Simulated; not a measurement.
Response to strain in C

Start from C in the diamond structure (space group Fd-3m, No. 227; a = 3.5716 Å). Axes: x, y, z lie along the cube axes.

Strains are applied to the cell and any free atomic positions relax; under biaxial strain the out-of-plane vector relaxes too.

Method: PBE (plane waves to 420 eV, PAW, no spin-orbit coupling).

Candidates:
(a) strain tensor (xx, yy, zz, yz, xz, xy) = (+1.41, −1.82, −0.11, −0.09, +0.87, −0.05) %
(b) isotropic strain +0.33 %
(c) biaxial strain −4.85 %, plane normal [111], relaxed out of plane

Base values:

```
Property    Value
--------  -------
Band gap  4.13 eV
```

Task: Order them by band gap, lowest first.

Result: (a) strain tensor (xx, yy, zz, yz, xz, xy) = (+1.41, −1.82, −0.11, −0.09, +0.87, −0.05) % (3.48 eV), (c) biaxial strain −4.85 %, plane normal [111], relaxed out of plane (4.01 eV), (b) isotropic strain +0.33 % (4.11 eV)

Stability against distortions was not tested.

The program is an electronic-structure code.
